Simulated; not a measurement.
ZnO-ML on WS2 (WS2 trigonal-prismatic (1H); facing atoms over hollows or bridges; ZnO-ML a predicted or substrate-bound sheet, here free; layers strained to one cell), space group P3m1.

The geometry comes from a PBE+D3(BJ) relaxation.

```yaml
crystal:
  lattice:
    - [3.15936, 0.00000, 0.00000]
    - [-1.57968, 2.73608, 0.00000]
    - [0.00000, 0.00000, 24.49000]
  atoms:
    - { symbol: S, position: [0.66667, 0.33333, 0.37396] }
    - { symbol: W, position: [0.33333, 0.66667, 0.43833] }
    - { symbol: S, position: [0.66667, 0.33333, 0.50258] }
    - { symbol: Zn, position: [0.33333, 0.66667, 0.62144] }
    - { symbol: O, position: [0.00000, 0.00000, 0.62350] }
```

The numbers are results of HSE06 (plane waves to 420 eV, PAW), not measurements. Scalar-relativistic, without spin–orbit coupling; with elements this heavy it can move edges by tenths of an eV. Its k-point mesh 9×9×1, Fermi–Dirac width 0.01 eV. HSE06 ran on meshes of its own (9×9×1); its edges and gaps are taken over the mesh and over extra points off it, mostly where PBE has its edges. A dipole correction is on.

Problem. List the levels next to the gap at (0.333, 0.333, 0.000) of this cell's own (folded) zone, from the top of the valence band (the table ends after a fixed count of bands, which can cut a degenerate set).

Solution. 
| band | E − E_v (eV) |
|---|---|
| v4 | -4.017 |
| v3 | -3.230 |
| v2 | -1.206 |
| v1 | -0.393 |
| c1 | 1.990 |
| c2 | 3.679 |
| c3 | 4.440 |
| c4 | 6.218 |
